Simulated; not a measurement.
# (Zn,Mg)(S,Se) alloys, zinc blende start, 16-atom cells

Cells and atoms relaxed. Order is of the mixed sites (0 random, negative unlike neighbours favoured); cells of high symmetry are ordered arrangements. It doesn't tell how many S and Se neighbours Mg has, on which the mixing enthalpy also depends, so that an enthalpy read from composition and order is an estimate. Rows 3, 4 and 6 are the same arrangement, not independent samples. Sheared cells and those that changed their type are left out. Enthalpies are against end members in the zinc blende type. The zinc blende type need not be the stable form of MgS and MgSe, so that mixing against the stable forms can cost more.

Computed with PBE (plane waves to 420 eV, PAW). Spin–orbit coupling is left out; PBE gaps are too small against experiment.

| site fractions | space group | order in the first shell | volume (Å³/atom) | mixing enthalpy (meV a site of the first mixed sublattice) | PBE gap (eV) |
|---|---|---|---|---|---|
| (1) Zn 0.375, Mg 0.625, S 0.375, Se 0.625 | Cm | -0.07 | 24.22 | 53 | 1.86 |
| (2) Zn 0.625, Mg 0.375, S 0.625, Se 0.375 | Cm | -0.07 | 22.53 | 86 | 1.72 |
| (3) Zn 0.750, Mg 0.250, S 0.750, Se 0.250 | Imm2 | -0.11 | 21.72 | 38 | 1.79 |
| (4) Zn 0.750, Mg 0.250, S 0.750, Se 0.250 | Imm2 | -0.11 | 21.72 | 38 | 1.79 |
| (5) Zn 0.750, Mg 0.250, S 0.750, Se 0.250 | R3m | -0.33 | 21.71 | 33 | 1.96 |
| (6) Zn 0.750, Mg 0.250, S 0.750, Se 0.250 | Imm2 | -0.11 | 21.72 | 38 | 1.79 |
| (7) Zn 0.875, Mg 0.125, S 0.750, Se 0.250 | Imm2 | -0.14 | 21.37 | … | 1.71 |

Problem. Some entries are withheld; supply them.

Solution. 
- (7) Zn 0.875, Mg 0.125, S 0.750, Se 0.250, mixing enthalpy (meV a site of the first mixed sublattice): 14
